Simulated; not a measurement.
Worked calculations on one periodic cell of amorphous Si₂₀P₂O₄₅: Si20P2O45, 67 atoms, volume 939.4 Å³, made by a melt-quench on the CHGNet potential and relaxed with DFT. O atoms were pushed apart under 1.9 Å during the dynamics, to hinder bonds among them. It is a model cell: composition and starting density were chosen by hand, and all elements were melted together. Cycles of charging were run to anneal it. Method: PBE, scalar-relativistic without spin-orbit coupling (plane waves to 420 eV, PAW). Sampling: a 2×2×2 Γ-centred mesh; Fermi-Dirac width 0.02 eV; no spin polarisation. Its volume was held where the quench left it, its shape was held as a cube, and it stands at a mean pressure of -0.4 GPa with stress components up to 0.7 GPa; the relaxation ran on the zone centre alone. Its density is the set 2.375 g/cm³. The cell is small and was quenched far faster than a real film, so it is one sample of the glass.

Problem. Count formal charges (Si +4, P +5, O -2). What does the count lead one to expect at the Fermi level, and what does the calculation give?

Solution. 20 × (+4) + 2 × (+5) + 45 × (-2) = 0. The charges balance, so the anion-derived valence states can be full and a gap can open. On this mesh the highest filled and lowest empty level lie 4.65 eV apart; localised defect or tail levels set that (at the zone centre the more localised edge state sits most on one O atom with neighbours P 1.47 Å), and the nearest spread-out levels lie 5.4 eV apart.

Four energies for an added electron at PBE on the zone centre alone (charged cells in a uniform background, spin-polarised): neutral at the neutral geometry -39825.964 eV; charged at the neutral geometry -39819.120 eV; charged and relaxed -39819.148 eV; neutral at the charged geometry -39825.930 eV.

Problem. Find the two relaxation energies and their sum, the reorganisation energy.

Solution. On charging: -39819.120 − (-39819.148) = 0.028 eV. On discharging: -39825.930 − (-39825.964) = 0.034 eV. The sum is 0.062 eV. The carrier's level spreads over 58 of the 67 atoms' worth, more than a fifth of the atoms or a third of the atoms of its main element (six at least), and the sum is small, so it counts as a band carrier, whose relaxation energy shrinks as the cell grows. PBE's self-interaction favours spread-out carriers, so a hybrid can localise more.
